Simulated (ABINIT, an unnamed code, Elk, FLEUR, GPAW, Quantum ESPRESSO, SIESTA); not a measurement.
# One structure in several programs: Mg₂Ge (Fm-3m, 3 atoms in the cell)

Self-consistent single point, at a second geometry (lattice scaled by 0.98). First geometry:

```
Mg2Ge
1.0
    0.00000     3.19500     3.19500
    3.19500     0.00000     3.19500
    3.19500     3.19500     0.00000
Mg Ge
2 1
Direct
  0.25000   0.25000   0.25000
  0.75000   0.75000   0.75000
  0.00000   0.00000   0.00000
```

Shared settings, as the unnamed code writes them: kpoints.mp_grid.grid = 7 7 7; scf.occupations.method = fermi_dirac; scf.occupations.width = 0.0015 Ry. Potentials and cutoffs stand in the table.

```json
[
 {"code": "ABINIT", "model": "PBE, norm-conserving pseudopotentials (PseudoDojo nc-sr-05 PBE standard)", "ΔF from the first geometry (meV/atom)": "20.3", "pressure (GPa)": "4.43", "gap on the mesh (eV)": "0.226", "cutoff": "84 Ry"},
 {"code": "unnamed code", "model": "PBE, default PAW files", "ΔF from the first geometry (meV/atom)": "19.5", "pressure (GPa)": "4.34", "gap on the mesh (eV)": "0.234", "cutoff": "30.9 Ry"},
 {"code": "GPAW", "model": "PBE, GPAW PAW datasets PBE (gpaw-data 1.0.1)", "ΔF from the first geometry (meV/atom)": "20.7", "pressure (GPa)": "4.51", "gap on the mesh (eV)": "0.215", "cutoff": "850 eV"},
 {"code": "SIESTA", "model": "GGA PBE, numerical atomic orbitals DZP, PseudoDojo PBE standard norm-conserving potentials (rewritten from UPF to PSML)", "ΔF from the first geometry (meV/atom)": "37.5", "pressure (GPa)": "6.66", "gap on the mesh (eV)": "0.151", "cutoff": "grid 400 Ry"},
 {"code": "Elk", "model": "PBE, all-electron FP-LAPW, Elk's shipped species files, APW+lo basis with extra local orbitals", "ΔF from the first geometry (meV/atom)": "19.1", "pressure (GPa)": "–", "gap on the mesh (eV)": "0.216", "cutoff": "rgkmax 7.5"},
 {"code": "Quantum ESPRESSO", "model": "PBE, PseudoDojo standard norm-conserving (PBE) pseudopotentials", "ΔF from the first geometry (meV/atom)": "20.3", "pressure (GPa)": "4.44", "gap on the mesh (eV)": "0.226", "cutoff": "85 Ry"},
 {"code": "FLEUR", "model": "PBE, all-electron FLAPW (FLEUR), scalar-relativistic valence", "ΔF from the first geometry (meV/atom)": "19.9", "pressure (GPa)": "–", "gap on the mesh (eV)": "0.254", "cutoff": "Kmax 4.3 1/bohr"}
]
```

A dash marks a value that a program does not give, or that is left out as unsure.

Gaps are read on the mesh.

The spread over the programs that give each value: ΔF from the first geometry within 18.4 meV/atom; pressure within 2.32 GPa; gap on the mesh within 0.103 eV.

SIESTA uses small atom-centred bases, whose incompleteness enters pressures, forces and empty levels differently from a plane-wave cutoff. Elk and FLEUR treat all electrons, but the usual bases taken here (sphere radii, linearisation, local orbitals, empty states) were not tested for convergence, so the values are no reference for the others. The unnamed code's pressure is given at a fixed set of plane waves, as the other plane-wave codes print theirs. In the pressure, SIESTA (by 2.22) lies more than 1 GPa from the median of the plane-wave programs.

The starting cell has typed, rounded lattice constants, without a prior relaxation at this level. For this run, on top of that: lattice scaled by 0.98.

Left out of this page: CP2K (unsound by tests on forces, stress, charge or solver warnings).

Keys are those of the unnamed code.
